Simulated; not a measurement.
## Response to strain in AlAs

Start from AlAs in the zinc blende structure (space group F-43m, No. 216; a = 5.677 Å).

Strains are applied to the cell and any free atomic positions relax.

The values are results of Kohn–Sham DFT with the r2SCAN functional, run with PAW and 500 eV plane waves, without spin-orbit coupling, earlier PAW set, not measurements.

Computed cases, in order: isotropic strain −5.08 %; isotropic strain −4.93 %; the unstrained base; isotropic strain +1.63 %; isotropic strain +1.67 %; isotropic strain +3.11 %.

Question: Between which two neighbouring cases does the gap turn between direct and indirect?

Answer: Between isotropic strain +1.67 % (1.88 eV, indirect, Γ → X) and isotropic strain +3.11 % (1.87 eV, direct at Γ). The whole series: isotropic strain −5.08 %: 1.53 eV, indirect, Γ → X; isotropic strain −4.93 %: 1.54 eV, indirect, Γ → X; the unstrained base: 1.81 eV, indirect, Γ → X; isotropic strain +1.63 %: 1.88 eV, indirect, Γ → X; isotropic strain +1.67 %: 1.88 eV, indirect, Γ → X; isotropic strain +3.11 %: 1.87 eV, direct at Γ.

Whether these cells are dynamically stable was not tested.
